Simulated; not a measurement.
The reference is TaS₂ in the CdI2 type structure (space group P-3m1, No. 164; a = 3.3664 Å, c = 5.9543 Å; layered, stacked along the Cartesian z axis).

Method: r2SCAN+rVV10, PAW, cutoff 500 eV, no spin-orbit coupling.

Base values:

| Property | Value |
|---|---|
| Shortest interatomic distance | 2.467 Å |

Perturbation: a free-standing slab of 4 layers (12 atoms, 3 a layer) is cut normal to the stacking axis, with 15 Å of vacuum and the in-plane cell relaxed.

What happens to the shortest interatomic distance, thickness between the outermost nuclei and excess energy per area of both faces?

The shortest interatomic distance hardly moves (2.467 Å against 2.466 Å); the thickness between the outermost nuclei is 20.92 Å; the excess energy per area of both faces (slab less bulk energy over the cell's area: twice a surface energy) comes out as 0.4 J/m² (uncertain by up to 0.2 J/m²).

Slab and bulk use different k-meshes, which limits the precision of the excess energy. Stability against distortions was not tested. The final runs are not spin-polarised. An odd electron count without spin: TaS2.
